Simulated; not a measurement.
The reference is VBiO4 (space group I4_1/a, No. 88; a = 5.1663 Å, c = 11.7794 Å).

(Cell as relaxed with PBE.)

Levels (PAW): PBE (420 eV, spin-orbit coupling left out); r2SCAN (500 eV, no spin-orbit coupling).

Each level relaxes its own structure.

```tsv
base	PBE	r2SCAN
volume per atom	13.10 Å³	12.70 Å³
lattice parameter a	516.6 pm	512.1 pm
band gap	2.25 eV	2.46 eV
```

One thing is altered: a negative pressure, −2 GPa.

| quantity | PBE | r2SCAN |
|---|---|---|
| lattice parameter a | 518.9 pm | [?] |
| smallest direct gap | 2.31 eV | [?] |
| shift of the gap caused by the change | +0.04 eV | [?] |

Task: Given the PBE results, estimate those of r2SCAN.

Result: 
- lattice parameter a, r2SCAN: 514.2 pm
- smallest direct gap, r2SCAN: 2.56 eV
- shift of the gap caused by the change, r2SCAN: +0.05 eV

PBE's lattice parameter a lies 4.7 pm above r2SCAN's (0.9 %); PBE's smallest direct gap lies 0.25 eV below r2SCAN's. Neither level is exact; r2SCAN is the comparison here, not a measurement.

Spin-orbit coupling, missing from the scalar runs, can matter with Bi. Load acts through the strain it causes; cell and atoms are relaxed under it. Stability against distortions was not tested. Starting moments died away, wholly or in part, for the base; another magnetic solution may exist. The final runs are not spin-polarised.
